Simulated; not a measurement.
The reference is SnSe$_{2}$ in the CdI2 type structure (space group P-3m1, No. 164; a = 3.840 Å, c = 6.006 Å; layered, stacked along the Cartesian z axis). Axes: x lies along a and z along c of the hexagonal cell.

It is then changed as follows: strain tensor (xx, yy, zz, yz, xz, xy) = (+1.19, −3.26, +1.88, +1.53, +1.78, −0.39) %; the atoms relax in the strained cell.

Levels (PAW): PBE-D3(BJ) (420 eV, without spin-orbit coupling); r2SCAN (500 eV, spin-orbit coupling left out); HSE06 (420 eV, no SOC).

At the geometry relaxed with PBE-D3(BJ), these levels gave the following band gaps, in shuffled order: (a) 0.87 eV, (b) 0.53 eV, (c) 0.26 eV.

**Question.** Match each gap to its level.

**Answer.** (a) HSE06; (b) r2SCAN; (c) PBE-D3(BJ).

Single points use the geometry relaxed with PBE-D3(BJ). The hybrid gap comes from the SCF mesh plus the semilocal run's edge points and a few special points and is an upper bound. Stability against distortions was not tested. A zero or small gap of SnSe2 under strain tensor (xx, yy, zz, yz, xz, xy) = (+1.19, −3.26, +1.88, +1.53, +1.78, −0.39) % can be the functional's error rather than a property of the material.
